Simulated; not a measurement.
The parent structure is TiSi$_{2}$ (space group Cmcm, No. 63; a = 3.546 Å, b = 13.563 Å, c = 3.580 Å). Axes: x, y, z lie along a, b, c of the conventional cell.

Method: PBE/PAW, scalar-relativistic without spin-orbit coupling.

Strains are applied to the cell and any free atomic positions relax; under biaxial strain the out-of-plane vector relaxes too; under stress the whole cell relaxes.

One change was made to it. Results:

```csv
quantity,base,after
band gap,zero,zero
volume per atom,14.35 Å³,14.45 Å³
```

Problem. Name the change that was made.
(A) biaxial strain +4.21 %, plane normal [001], relaxed out of plane
(B) tensor shear ε_xy = +2.90 %
(C) tensor shear ε_yz = +0.55 %
(D) uniaxial stress, 3 GPa tension along x
(E) strain tensor (xx, yy, zz, yz, xz, xy) = (−3.84, +1.95, +0.70, +0.65, −1.06, −0.62) %

Solution. D, uniaxial stress, 3 GPa tension along x. For comparison, the volume per atom in the other runs: biaxial strain +4.21 %, plane normal [001], relaxed out of plane gives 15.25 Å³; tensor shear ε_xy = +2.90 % gives 14.34 Å³; tensor shear ε_yz = +0.55 % gives 14.35 Å³; strain tensor (xx, yy, zz, yz, xz, xy) = (−3.84, +1.95, +0.70, +0.65, −1.06, −0.62) % gives 14.16 Å³.

Without a gap, meshes like the base's 14×14×13 leave anisotropic stresses uncertain by several tenths of a GPa, and small strain energies with them. Beyond what the load breaks, stability against distortions was not tested. All final runs are without spin polarisation.
